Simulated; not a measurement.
Start from ZrS2 in the CdI2 type structure (space group P-3m1, No. 164; a = 3.578 Å, c = 5.540 Å; layered, stacked along the Cartesian z axis). Axes: x lies along a and z along c of the hexagonal cell.

Calculations: PBEsol-D3(BJ), spin-orbit coupling left out.

For the base:

Hole mass: 0.17 mₑ along c, 2.1 mₑ across (at Γ)
Smallest direct gap: 1.22 eV

Perturbation: biaxial strain +3.00 %, plane normal [001], relaxed out of plane (Cartesian); in-plane vectors clamped, the third vector and the atoms free.

What happens to the out-of-plane strain?

The out-of-plane strain amounts to -1.20 %.

Estimate the effect on the hole mass.

The hole mass changes from 0.17 mₑ along c, 2.1 mₑ across (at Γ) to 0.21 mₑ out of plane, 1.7 mₑ in plane (at Γ).

Predict the new smallest direct gap.

The smallest direct gap decreases by 0.164 eV to 1.05 eV.

Effective masses come from finite differences of ±0.01 Å⁻¹. Stability against distortions was not tested.
